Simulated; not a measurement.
The reference is CoSi2 (space group Fm-3m, No. 225; non-magnetic).

```
CoSi2
1.0
    0.00000     2.65634     2.65634
    2.65634     0.00000     2.65634
    2.65634     2.65634     0.00000
Co Si
1 2
Cartesian
  0.00000   0.00000   0.00000
  1.32817   1.32817   1.32817
  3.98451   3.98451   3.98451
```

The other end (x = 1) is TlSi$_{2}$ in the fluorite structure (space group Fm-3m, No. 225; a hypothetical phase, not in the database extracts checked): 23.56 Å³/atom, gap zero; this end may not be an ambient phase.

The values are results of PBEsol (PAW; 420 eV plane waves; spin-orbit coupling left out), earlier PAW set, not measurements.

Now apply this change: a fraction x = 0.25 of the Co sites is given to Tl, ordered in a cell of 12 atoms (starting symmetry C2/m) and fully relaxed.

Starting cell:

```
CELL_PARAMETERS angstrom
      0.00000    -2.83941    -2.83941
     -2.83941    -2.83941     5.67882
     -5.67882     2.83941    -2.83941
ATOMIC_POSITIONS crystal
  Co 0.00000 0.00000 0.00000
  Co 0.50000 0.00000 0.50000
  Tl 0.75000 0.50000 0.25000
  Co 0.25000 0.50000 0.75000
  Si 0.43750 0.87500 0.81250
  Si 0.93750 0.87500 0.31250
  Si 0.18750 0.37500 0.06250
  Si 0.68750 0.37500 0.56250
  Si 0.31250 0.62500 0.43750
  Si 0.81250 0.62500 0.93750
  Si 0.06250 0.12500 0.68750
  Si 0.56250 0.12500 0.18750
```

Q: What does the calculation give for the mixing energy, deviation of the volume from the linear and mean first-shell distances after the change?

A: The mixing energy comes out as +0.02 eV/atom (to 0.01 eV only: unlike meshes or grids) (against an end that may be hypothetical); the deviation of the volume from the linear (Vegard-type) interpolation is -4.8 %; the mean first-shell distances is Co–Si 2.346 Å (end compound 2.300 Å), Tl–Si 2.816 Å (end compound 2.842 Å).

Each cell is one ordered arrangement of few atoms, which overstates ordering effects compared with a random alloy. No phonon test of stability was made. Starting moments died away, wholly or in part, for x(Tl) = 0.25, 12 atoms, C2/m and the base; another magnetic solution may exist. All final runs are without spin polarisation. An odd electron count without spin: CoSi2 and TlSi2.
